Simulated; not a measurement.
A geometry from early in the relaxation of OH on the 1x1 (111) surface of fcc Pd, one in a 2x2 cell, started at the site 'hollow Pd-Pd-Pd over Pd at depth 2.3 Å'.

```xyz
18
Lattice="5.5772 0.0000 0.0000 -2.7886 4.8300 0.0000 0.0000 0.0000 26.0000" Properties=species:S:1:pos:R:3 pbc="T T T"
Pd     0.0000     1.6100     9.5922
Pd    -1.3943     4.0250     9.5922
Pd     2.7886     1.6100     9.5922
Pd     1.3943     4.0250     9.5922
Pd     1.3943     0.8050    11.8697
Pd     0.0000     3.2200    11.8697
Pd     4.1829     0.8050    11.8697
Pd     2.7886     3.2200    11.8697
Pd    -0.0026     0.0001    14.1132
Pd    -1.3828     2.4209    14.1360
Pd     2.7879    -0.0152    14.1373
Pd     1.3827     2.4203    14.1355
Pd    -0.0083     1.6513    16.4468
Pd    -1.3810     4.0131    16.4365
Pd     2.7864     1.6102    16.3538
Pd     1.3491     4.0042    16.4427
O      0.0233     0.0283    17.8794
H      0.4045     0.0696    18.7832
```

Slab: 18 atoms, 6.8 Å thick at the start under the adsorbate (thin: gaps and levels are the slab's own); k 6x6x1, smearing 0.1 eV, dipole-corrected; one frame; no symmetry held; no spin, no spin-orbit, no U, no dispersion correction.

Which of the free atoms feel forces over three tenths of the largest in PBE, and what are they? Held atoms (counted from 1): 1, 2, 3, 4, 5, 6, 7, 8.



| atom | Fx (eV/Å) | Fy | Fz |
|---|---|---|---|
| O17 | 0.40 | 0.06 | 0.55 |
| H18 | -0.22 | -0.01 | -0.34 |
